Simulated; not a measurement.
GeS₂ (I-42d, No. 122, 6 atoms in the cell; start COD 1528803) was calculated with PBEsol (plane waves, PAW).

Settings: plane-wave cutoff 520 eV, 10×10×10 k mesh, Fermi–Dirac smearing 0.01 eV, scalar-relativistic PAW data made under PBE.

Cell (relaxed at this level):

GeS₂ is taken in the tetragonal space group I-42d (No. 122), Pearson symbol tI12. Cell: a = b = 5.593 Å, c = 9.003 Å, α = β = γ = 90.00°. S on 8d is surrounded by 2 Ge at 2.232 Å (bent). Ge on 4a is coordinated by 4 S at 2.232 Å (tetrahedral). (Neighbours: up to the widest gap in distance over summed covalent radii, below 1.35, at either atom.)
(The calculation used a cell of 6 atoms; values per cell refer to that cell.)

Problem. Estimate the band gap and smallest direct gap on the k points sampled that the calculation returns.

Solution. 
- band gap = 2.36 eV (indirect)
- smallest direct gap on the k points sampled = 2.57 eV

Note: the relaxation could not lower the start's symmetry, so a distorted cell can lie lower.

Spin–orbit coupling is not included.

Static lattice: no zero-point or thermal effects.

It cost about 100 core-seconds (a rough figure) of CPU time.
